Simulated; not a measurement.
Effect of biaxial strain −4.61 %, plane normal [001], relaxed out of plane on TiN

The parent structure is TiN in the rock salt structure (space group Fm-3m, No. 225; a = 4.248 Å; relaxed with 0.1 eV smearing). Axes: x, y, z lie along the cube axes.

Now apply this change: compressive biaxial strain of 4.61 % in the plane normal to [001], as in epitaxy on a mismatched substrate; the out-of-plane cell vector and the atoms relax.

All numbers come from PBE, PAW, 420 eV (no spin-orbit coupling). k-mesh 23×23×23 (Γ-centred); smearing 0.1 eV (Fermi–Dirac).

Volume per atom: 8.90 Å³ (base 9.58 Å³)
Space group: I4/mmm (No. 139) (base Fm-3m (No. 225))
Shortest interatomic distance: 3.828 bohr (base 4.013 bohr)
Energy relative to the base (free energy F): +99 meV/atom
Pressure (mean of the normal stresses, compression positive): 27.0 GPa (base 0.0 GPa)
Band gap: zero (base zero)
Out-of-plane strain: +2.15 %
Ratio −ε⊥/ε∥: 0.47
Mean in-plane stress (compression positive): +40.5 GPa

Final structure (turned so that z lies along the plane normal):

```xyz
2
Lattice="2.8650 0.0000 0.0000 0.0000 2.8650 0.0000 1.4325 -1.4325 2.1694" Properties=species:S:1:pos:R:3 pbc="T T T"
N      0.0000     0.0000     0.0000
Ti     1.4325     1.4325     0.0000
```

Whether these cells are dynamically stable was not tested. The final runs are not spin-polarised. An odd electron count without spin: TiN.
